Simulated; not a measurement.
## Element substitutions in C

The reference is C in the diamond structure (space group Fd-3m, No. 227; a = 3.5603 Å).

Each row replaces one element on all its sites; cell and atoms are relaxed.

Method: r2SCAN (plane waves to 500 eV, PAW, spin-orbit coupling left out).

Before the change:

Volume per atom: 5.64 Å³

Task: The aim is a volume per atom between 8.04 Å³ and 8.61 Å³. Which of these changes reaches it?
(A) C → Ru
(B) C → B
(C) C → Mo

Result: B, C → B. It gives 8.33 Å³; C → Ru gives 19.83 Å³; C → Mo gives 22.54 Å³. Changes not listed may reach it too

Stability against distortions was not tested. As relaxed here, Ru, B and Mo are hypothetical phases, not in the database extracts checked. All final runs are without spin polarisation.

The program is a quantum-chemistry and plane-wave code.
